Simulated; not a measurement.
The starting structures come from a database of crystals and need not be the phases stable at ambient conditions.

 Where the default PAW files enter, the runs use the earlier of the program's two default sets.

Crystal: PbF$_{4}$ (I4/mmm, not sure to be the ambient phase, 5 atoms a cell, 15.6 Å³ an atom, -4 GPa at this level); both levels run on this one cell.

Complex bands along the normal of (001) by the program (plane waves, PAW, no spin-orbit coupling). r2SCAN gives a gap of 2.52 eV and a slowest mid-gap decay of 0.374 1/Å.

**Question.** What does PBE give on the same cell, and what does that do to the current through 2 nm?

**Answer.** Gap 1.99 eV, κ = 0.339 1/Å. The mid-gap transmission through 2 nm changes by exp(2 × 20 × (0.374 − 0.339)) = a factor of 4.1 against r2SCAN.

The program is a quantum-chemistry and plane-wave code.
